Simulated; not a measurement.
CaClF with two functionals

Base system: CaClF (space group P4/nmm, No. 129; a = 3.907 Å, c = 6.959 Å).

(Cell as relaxed with PBE.)

Levels (PAW): PBE (420 eV, spin-orbit coupling left out); r2SCAN (500 eV, no SOC).

Each level relaxes its own structure.

| quantity | PBE | r2SCAN |
|---|---|---|
| volume per atom | 17.70 Å³ | (withheld) |
| lattice parameter a | 3.907 Å | (withheld) |
| lattice parameter c | 6.959 Å | (withheld) |
| band gap | 5.66 eV | (withheld) |
| gap character | indirect, M–Γ (73 % along) → Γ | (withheld) |
| electron mass | 1.2 mₑ along c, 0.59 mₑ across | (withheld) |

Problem. What does r2SCAN give?

Solution. 
- volume per atom, r2SCAN: 17.13 Å³
- lattice parameter a, r2SCAN: 3.867 Å
- lattice parameter c, r2SCAN: 6.874 Å
- band gap, r2SCAN: 6.28 eV
- gap character, r2SCAN: indirect, k = (0.111, 0.111, 0) in the run's primitive reciprocal basis → Γ
- electron mass, r2SCAN: 1.1 mₑ along c, 0.54 mₑ across

PBE's volume per atom lies 0.57 Å³ above r2SCAN's (3.4 %); PBE's lattice parameter a lies 0.040 Å above r2SCAN's (1.0 %); PBE's lattice parameter c lies 0.0845 Å above r2SCAN's (1.2 %); PBE's band gap lies 0.62 eV below r2SCAN's; they disagree on the gap character. Neither level is exact; r2SCAN is the comparison here, not a measurement.

Effective masses come from finite differences of ±0.01 Å⁻¹. Whether these cells are dynamically stable was not tested.
